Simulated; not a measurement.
**A computed series for AlAs: response to strain**

Consider AlAs in the wurtzite structure (space group P6_3mc, No. 186; a model cell, its experimental status unchecked).

```
AlAs
1.0
    4.00347     0.00000     0.00000
   -2.00174     3.46711     0.00000
    0.00000     0.00000     6.58076
Al As
2 2
Direct
  0.66667   0.33333   0.99984
  0.33333   0.66667   0.49984
  0.66667   0.33333   0.62536
  0.33333   0.66667   0.12536
```

Cartesian axes are those of the cell as printed.

Strains are applied to the cell and any free atomic positions relax; under biaxial strain the out-of-plane vector relaxes too.

Calculations: PBEsol/PAW, spin-orbit coupling left out.

Notes on the quantities. pressure: mean of the normal stresses, compression positive.

```json
[
 {"change": "base", "shortest interatomic distance": "2.455 Å", "pressure": "0.0 kbar", "width of the top valence band": "2.53 eV"},
 {"change": "biaxial strain −0.34 %, plane normal [001], relaxed out of plane", "shortest interatomic distance": "2.449 Å", "pressure": "3.7 kbar", "width of the top valence band": "2.56 eV"},
 {"change": "biaxial strain −0.29 %, plane normal [001], relaxed out of plane", "shortest interatomic distance": "2.450 Å", "pressure": "3.2 kbar", "width of the top valence band": "2.55 eV"},
 {"change": "isotropic strain −2.24 %", "shortest interatomic distance": "2.400 Å", "pressure": "56.6 kbar", "width of the top valence band": "2.73 eV"},
 {"change": "isotropic strain −1.50 %", "shortest interatomic distance": "2.418 Å", "pressure": "___", "width of the top valence band": "2.66 eV"},
 {"change": "isotropic strain −0.77 %", "shortest interatomic distance": "2.436 Å", "pressure": "17.6 kbar", "width of the top valence band": "2.59 eV"},
 {"change": "isotropic strain +3.41 %", "shortest interatomic distance": "2.537 Å", "pressure": "___", "width of the top valence band": "2.25 eV"},
 {"change": "uniaxial strain ε_zz = −0.24 %", "shortest interatomic distance": "2.453 Å", "pressure": "1.8 kbar", "width of the top valence band": "2.53 eV"},
 {"change": "uniaxial strain ε_zz = +0.31 %", "shortest interatomic distance": "2.456 Å", "pressure": "-2.2 kbar", "width of the top valence band": "2.53 eV"},
 {"change": "tensor shear ε_xz = +0.83 %", "shortest interatomic distance": "2.451 Å", "pressure": "0.0 kbar", "width of the top valence band": "–"}
]
```

**Question.** Some entries are withheld; estimate them.

**Answer.** 
- isotropic strain −1.50 %, pressure: 36.0 kbar
- isotropic strain +3.41 %, pressure: -58.4 kbar

The levels and masses belong to the bands next to the band gap. No phonon test of stability was made. This is not the structure that AlAs has at room temperature and ambient pressure.
